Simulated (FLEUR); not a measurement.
Band structure of W2C (P-3m1, 3 atoms in the cell).

```yaml
crystal:
  lattice:
    - [3.10167, 0.00000, 0.00000]
    - [-1.55084, 2.68613, 0.00000]
    - [0.00000, 0.00000, 4.72662]
  atoms:
    - { symbol: W, position: [0.33333, 0.66667, 0.74633] }
    - { symbol: W, position: [0.66667, 0.33333, 0.25367] }
    - { symbol: C, position: [0.00000, 0.00000, 0.00000] }
```

Level of theory: PBE, all-electron FLAPW (FLEUR), scalar-relativistic valence in FLEUR.

Settings: Kmax = 4.5 1/bohr; GmaxXC = 13.5 1/bohr; xcFunctional = pbe; jspins = 1; l_soc = F; mode = hist; fermiSmearingEnergy = 0.00367493 Htr; mesh (inpgen div1-3) = 10 10 6; inpgen gamma flag = true; Gmax = 13.5 1/bohr; numbands = 0; maxIterBroyd = 99; imix = Anderson; alpha = 0.05.

The starting cell comes from a database of computed structures (which also holds hypothetical and non-ambient phases and stackings), without a prior relaxation at this level. Its lattice was rescaled by a random factor within 2.5 % of one. Spin-orbit coupling is off. Spin polarisation is off. Values depend on the basis (sphere radii, cutoffs, local orbitals), which need not be converged.

Levels in eV from the Fermi level, bands 13 to 20:
| point | 13 | 14 | 15 | 16 | 17 | 18 | 19 | 20 |
|---|---|---|---|---|---|---|---|---|
| Γ | -3.96 | -1.38 | -1.27 | -1.27 | -1.00 | -1.00 | 0.57 | 0.57 |
| M | -5.19 | -3.31 | -1.70 | 1.35 | 2.18 | 2.48 | 2.91 | 3.07 |
| K | -4.08 | -3.39 | -3.39 | 0.91 | 0.91 | 2.18 | 2.20 | 2.20 |
| A | -3.09 | -2.71 | -2.17 | -2.17 | 1.01 | 1.01 | 1.59 | 1.59 |
| L | -3.91 | -2.57 | -2.41 | -0.44 | 0.29 | 1.95 | 2.48 | 2.74 |
| H | -2.91 | -2.65 | -2.65 | -0.38 | 0.52 | 0.52 | 3.25 | 3.25 |
